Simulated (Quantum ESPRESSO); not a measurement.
## Input and output of a self-consistent single point for LaB3O6 (C2/c, 20 atoms in the cell) (Quantum ESPRESSO)

Level of theory: LDA (PZ), GBRV 1.5 ultrasoft (LDA) pseudopotentials (plane waves; Quantum ESPRESSO).

Input as run:

```fortran
&control
  calculation = 'scf',
  prefix = 'scf',
  outdir = './tmp',
  pseudo_dir = './',
  tprnfor = .true.,
  tstress = .true.,
/
&system
  ibrav = 0,
  nat = 20,
  ntyp = 3,
  ecutwfc = 40,
  ecutrho = 200,
  occupations = 'smearing',
  smearing = 'gauss',
  degauss = 0.000734986,
/
&electrons
  conv_thr = 1.0e-11,
/
ATOMIC_SPECIES
La   138.9055  la_lda_v1.uspp.F.UPF
B     10.8100  b_lda_v1.4.uspp.F.UPF
O     15.9990  o_lda_v1.2.uspp.F.UPF
CELL_PARAMETERS angstrom
   4.9704000000    -4.0903350000     0.0000000000
   4.9704000000     4.0903350000     0.0000000000
  -3.9038920000     0.0000000000     5.1844410000
ATOMIC_POSITIONS crystal
La    0.7999500000    0.2000500000    0.7500000000
La    0.2000500000    0.7999500000    0.2500000000
B     0.2222900000    0.7777100000    0.7500000000
B     0.7777100000    0.2222900000    0.2500000000
B     0.2040500000    0.3422900000    0.4185000000
B     0.7959500000    0.6577100000    0.5815000000
B     0.6577100000    0.7959500000    0.0815000000
B     0.3422900000    0.2040500000    0.9185000000
O     0.2104200000    0.5839400000    0.5102000000
O     0.7895800000    0.4160600000    0.4898000000
O     0.4160600000    0.7895800000    0.9898000000
O     0.5839400000    0.2104200000    0.0102000000
O     0.0088800000    0.7792600000    0.7845300000
O     0.9911200000    0.2207400000    0.2154700000
O     0.2207400000    0.9911200000    0.7154700000
O     0.7792600000    0.0088800000    0.2845300000
O     0.3823000000    0.2131000000    0.5017700000
O     0.6177000000    0.7869000000    0.4982300000
O     0.7869000000    0.6177000000    0.9982300000
O     0.2131000000    0.3823000000    0.0017700000
K_POINTS automatic
5 5 5  0 0 0
```

Log, with long lists cut:

```
     Message from routine setup:
     using ibrav=0 with symmetry is DISCOURAGED, use correct ibrav instead
     G-vector sticks info
     --------------------
     sticks:   dense  smooth     PW     G-vecs:    dense   smooth      PW
     Sum        2317    1855    549                67989    48677    7753

     bravais-lattice index     =            0
     lattice parameter (alat)  =      12.1643  a.u.
     unit-cell volume          =    1422.5867 (a.u.)^3
     number of atoms/cell      =           20
     number of atomic types    =            3
     number of electrons       =       112.00
     number of Kohn-Sham states=           67
     kinetic-energy cutoff     =      40.0000  Ry
     charge density cutoff     =     200.0000  Ry
     scf convergence threshold =      1.0E-11
     mixing beta               =       0.7000
     number of iterations used =            8  plain     mixing
     Exchange-correlation= SLA  PZ   NOGX NOGC
                           (   1   1   0   0   0   0   0)

     crystal axes: (cart. coord. in units of alat)
               a(1) = (   0.772154  -0.635435   0.000000 )
               a(2) = (   0.772154   0.635435   0.000000 )
               a(3) = (  -0.606471   0.000000   0.805405 )

     reciprocal axes: (cart. coord. in units 2 pi/alat)
               b(1) = (  0.647539 -0.786862  0.487598 )
               b(2) = (  0.647539  0.786862  0.487598 )
               b(3) = ( -0.000000  0.000000  1.241611 )

     ./la_lda_v1.uspp.F.UPF
     Pseudo is Ultrasoft + core correction, Zval = 11.0
     Using radial grid of  995 points,  8 beta functions with:
     Q(r) pseudized with  8 coefficients,  rinner =    1.700   1.700   1.700
                                                       1.700   1.700   1.700
                                                       1.700

     ./b_lda_v1.4.uspp.F.UPF
     Pseudo is Ultrasoft + core correction, Zval =  3.0
   [... lines left out ...]
        14        O      tau(  14) = (   0.8050661  -0.4895268   0.1735407  )
        15        O      tau(  15) = (   0.5018304   0.4895268   0.5762434  )
        16        O      tau(  16) = (   0.4360061  -0.4895268   0.2291620  )
        17        O      tau(  17) = (   0.1554313  -0.1075157   0.4041282  )
        18        O      tau(  18) = (   0.7824052   0.1075157   0.4012771  )
        19        O      tau(  19) = (   0.4791695  -0.1075157   0.8039798  )
        20        O      tau(  20) = (   0.4586670   0.1075157   0.0014256  )

     number of k points=    39  Gaussian smearing, width (Ry)=  0.0007
                       cart. coord. in units 2pi/alat
        k(    1) = (   0.0000000   0.0000000   0.0000000), wk =   0.0160000
        k(    2) = (   0.0000000   0.0000000   0.2483222), wk =   0.0320000
        k(    3) = (   0.0000000   0.0000000   0.4966443), wk =   0.0320000
   [... 36 lines left out ...]

     Dense  grid:    67989 G-vectors     FFT dimensions: (  60,  60,  60)

     Smooth grid:    48677 G-vectors     FFT dimensions: (  50,  50,  50)

     Initial potential from superposition of free atoms

     starting charge     111.9413, renormalised to     112.0000

     negative rho (up, down):  1.694E-01 0.000E+00
     Self-consistent Calculation

     iteration #  1     ecut=    40.00 Ry     beta= 0.70
     Davidson diagonalization with overlap
     ethr =  1.00E-02,  avg # of iterations =  2.0

     negative rho (up, down):  1.658E-01 0.000E+00

     total energy              =    -630.86817716 Ry
     estimated scf accuracy    <       3.93203718 Ry

     iteration #  2     ecut=    40.00 Ry     beta= 0.70
     Davidson diagonalization with overlap
     ethr =  3.51E-03,  avg # of iterations =  3.1

     negative rho (up, down):  1.110E-01 0.000E+00

     total energy              =    -631.73448240 Ry
     estimated scf accuracy    <       4.20649719 Ry

     iteration #  3     ecut=    40.00 Ry     beta= 0.70
     Davidson diagonalization with overlap
     ethr =  3.51E-03,  avg # of iterations =  2.0

     negative rho (up, down):  1.262E-01 0.000E+00

     total energy              =    -632.53105285 Ry
     estimated scf accuracy    <       0.11766990 Ry

   [... 10 blocks of this kind left out ...]

     iteration # 14     ecut=    40.00 Ry     beta= 0.70
     Davidson diagonalization with overlap
     ethr =  7.44E-13,  avg # of iterations =  3.5

     negative rho (up, down):  1.409E-01 0.000E+00

     total energy              =    -632.59798684 Ry
     estimated scf accuracy    <          6.8E-11 Ry

     iteration # 15     ecut=    40.00 Ry     beta= 0.70
     Davidson diagonalization with overlap
     ethr =  1.00E-13,  avg # of iterations =  3.8

     negative rho (up, down):  1.409E-01 0.000E+00
     End of self-consistent calculation

          k = 0.0000 0.0000 0.0000 (  6061 PWs)   bands (ev):

   -23.7310 -23.6686 -13.9865 -13.1844 -12.6866 -12.6566 -12.4360 -11.9187
   -11.6591 -11.6042 -11.4147 -11.0482 -11.0191 -10.8690  -7.3140  -7.2612
    -7.2139  -7.1291  -6.9134  -6.8426  -3.0018  -1.9520  -1.9384  -1.1265
    -1.0669  -0.4575   0.5587   0.6659   0.7217   0.9154   1.2377   1.2956
     1.9024   2.1583   2.1592   2.3808   2.4950   2.8204   3.4839   3.4963
     4.0429   4.0690   4.1567   4.5390   4.5473   4.7086   4.7444   4.8974
     4.9256   4.9340   4.9670   5.2126   5.3449   5.3568   5.8925   6.1682
    11.1012  11.1506  11.1669  11.2163  11.2531  11.2602  11.2763  11.3406
    11.3417  11.3443  11.3463

          k = 0.0000 0.0000 0.2483 (  6092 PWs)   bands (ev):

   -23.7249 -23.6744 -13.9681 -13.3746 -12.6240 -12.5763 -12.4496 -11.8220
   -11.7893 -11.6149 -11.3355 -11.0031 -10.9688 -10.8456  -7.4219  -7.2166
    -7.1955  -7.1555  -6.9872  -6.8797  -2.9296  -2.1124  -1.9767  -1.4286
    -0.7351  -0.3346   0.5436   0.6127   0.7381   1.0989   1.3569   1.3848
     1.7902   2.1176   2.3579   2.4413   2.6505   2.6955   3.2515   3.6490
     3.9167   4.0221   4.2393   4.4411   4.5118   4.5287   4.6234   4.8777
     4.9166   4.9320   5.0083   5.1360   5.3838   5.4429   5.9188   6.0473
    11.1140  11.1450  11.1948  11.2180  11.2562  11.2718  11.2779  11.3103
    11.3434  11.3436  11.3584

   [... 37 blocks of this kind left out ...]

     the Fermi energy is     7.0716 ev

!    total energy              =    -632.59798684 Ry
     estimated scf accuracy    <          3.1E-12 Ry
     smearing contrib. (-TS)   =      -0.00000000 Ry
     internal energy E=F+TS    =    -632.59798684 Ry

     The total energy is F=E-TS. E is the sum of the following terms:
     one-electron contribution =    -151.26083896 Ry
     hartree contribution      =     142.50336959 Ry
     xc contribution           =    -203.00187652 Ry
     ewald contribution        =    -420.83864095 Ry

     convergence has been achieved in  15 iterations

     negative rho (up, down):  1.409E-01 0.000E+00

   [... lines left out ...]
     atom    9 type  3   force =     0.00157489    0.00347192    0.00160642
     atom   10 type  3   force =    -0.00157489   -0.00347192   -0.00160642
     atom   11 type  3   force =    -0.00157489    0.00347192   -0.00160642
     atom   12 type  3   force =     0.00157489   -0.00347192    0.00160642
     atom   13 type  3   force =     0.00313578   -0.00088253    0.00056940
     atom   14 type  3   force =    -0.00313578    0.00088253   -0.00056940
     atom   15 type  3   force =    -0.00313578   -0.00088253   -0.00056940
     atom   16 type  3   force =     0.00313578    0.00088253    0.00056940
     atom   17 type  3   force =    -0.00158960   -0.00471788    0.00134309
     atom   18 type  3   force =     0.00158960    0.00471788   -0.00134309
     atom   19 type  3   force =     0.00158960   -0.00471788   -0.00134309
     atom   20 type  3   force =    -0.00158960    0.00471788    0.00134309

     Total force =     0.016128     Total SCF correction =     0.000004

     negative rho (up, down):  1.409E-01 0.000E+00
          total   stress  (Ry/bohr**3)                   (kbar)     P=      -47.37
  -0.00032901   0.00000000  -0.00002262          -48.40        0.00       -3.33
  -0.00000000  -0.00031788   0.00000000           -0.00      -46.76        0.00
  -0.00002262   0.00000000  -0.00031922           -3.33        0.00      -46.96

   JOB DONE.
```

The run converged in 15 iterations.

The starting cell comes from a database of computed structures (which also holds hypothetical and non-ambient phases and stackings), without a prior relaxation at this level. With a pressure of about -5 GPa the cell is away from its equilibrium volume at this level.

Cost on one core of a shared machine: roughly 9 min.
